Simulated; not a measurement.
Lattice parameter a of B2O3 (P3₁21, No. 152) at several levels of theory

No measured value is used here.

Problem. Put these levels in order of the lattice parameter a that they give for B2O3 (P3₁21, No. 152), smallest first: LDA, PBE-D3(BJ), r²SCAN.

Solution. LDA (4.290 Å), r²SCAN (4.344 Å), PBE-D3(BJ) (4.366 Å)

The program's density-functional and Hartree–Fock values are scalar-relativistic unless marked +SOC, with PAW data made under PBE.
